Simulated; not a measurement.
# SnSe2: response to strain

Consider SnSe₂ in the CdI2 type structure (space group P-3m1, No. 164; a = 3.840 Å, c = 6.006 Å; layered, stacked along the Cartesian z axis). Axes: x lies along a and z along c of the hexagonal cell.

Strains are applied to the cell and any free atomic positions relax; under biaxial strain the out-of-plane vector relaxes too; under stress the whole cell relaxes.

Method: PBE-D3(BJ), PAW, cutoff 420 eV, no spin-orbit coupling.

Notes on the quantities. energy relative to the base: free energy F.

```json
[
 {"case": "base", "gap character": "indirect, K–Γ (79 % along) → k = (0, 0.400, 1/3) in the run's primitive reciprocal basis", "energy relative to the base": "0 meV/atom", "band gap": "0.36 eV"},
 {"case": "biaxial strain −0.83 %, plane normal [001], relaxed out of plane", "gap character": "indirect, K–Γ (79 % along) → k = (0, 0.400, -1/3) in the run's primitive reciprocal basis", "energy relative to the base": "–", "band gap": "0.44 eV"},
 {"case": "isotropic strain +5.32 %", "gap character": "indirect, K–Γ (85 % along) → Γ", "energy relative to the base": "+67 meV/atom", "band gap": "0.27 eV"},
 {"case": "uniaxial strain ε_zz = +0.94 %", "gap character": "indirect, K–Γ (79 % along) → k = (0, 0.400, 1/3) in the run's primitive reciprocal basis", "energy relative to the base": "+0.2 meV/atom", "band gap": "0.42 eV"},
 {"case": "uniaxial stress, 0.5 GPa tension along z", "gap character": "indirect, K–Γ (79 % along) → k = (0, 0.400, 1/3) in the run's primitive reciprocal basis", "energy relative to the base": "+0.8 meV/atom", "band gap": "0.51 eV"},
 {"case": "tensor shear ε_yz = +1.84 %", "gap character": "indirect, Γ–C (21 % along) → k = (0.400, 0, -1/3) in the run's primitive reciprocal basis", "energy relative to the base": "+1.1 meV/atom", "band gap": "0.32 eV"}
]
```

Beyond what the load breaks, stability against distortions was not tested. A zero or small gap of SnSe2 under isotropic strain +5.32 % can be the functional's error rather than a property of the material. k-point labels follow each cell's own Brillouin zone.
